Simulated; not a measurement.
A geometry from early in the relaxation of H on the unreconstructed (001) (indexed on the two-atom tetragonal cell) surface of TiAl (top plane Al), one in a 2x2 cell, started at the site 'bridge Al-Al (span 2.8 Å)'.

```xyz
21
Lattice="5.6510 0.0000 0.0000 0.0000 5.6510 0.0000 0.0000 0.0000 27.5000" Properties=species:S:1:pos:R:3 pbc="T T T"
Al     0.0000     0.0000     9.7846
Al     0.0000     2.8255     9.7846
Al     2.8255     0.0000     9.7846
Al     2.8255     2.8255     9.7846
Ti     1.4127     1.4127    11.6905
Ti     1.4127     4.2382    11.6905
Ti     4.2382     1.4127    11.6905
Ti     4.2382     4.2382    11.6905
Al     0.0000     0.0000    13.7500
Al     0.0000     2.8255    13.7500
Al     2.8255     0.0000    13.7500
Al     2.8255     2.8255    13.7500
Ti     1.4127     1.4127    15.8095
Ti     1.4127     4.2382    15.8095
Ti     4.2382     1.4127    15.8095
Ti     4.2382     4.2382    15.8095
Al     0.0000     0.0000    17.7154
Al     0.0000     2.8255    17.7154
Al     2.8255     0.0000    17.7154
Al     2.8255     2.8255    17.7154
H      0.0000     1.4127    18.4954
```

Set-up: 21 atoms, 7.9 Å thick at the start under the adsorbate (thin: gaps and levels are the slab's own); mesh 5x5x1; 0.1 eV smearing; dipole correction on; one frame; symmetry of the start imposed; no spin, no spin-orbit, no U, no dispersion correction.

Q: Which of the free atoms feel forces over three tenths of the largest in PBE, and what are they? Held atoms (counted from 1): 1, 2, 3, 4, 5, 6, 7, 8.

A: 

| atom | Fx (eV/Å) | Fy | Fz |
|---|---|---|---|
| H21 | 0.00 | 0.00 | 1.96 |
| Ti13 | 0.30 | 0.00 | -0.86 |
| Ti15 | -0.30 | 0.00 | -0.86 |
| Al17 | 0.00 | -0.75 | -0.35 |
| Al18 | 0.00 | 0.75 | -0.35 |
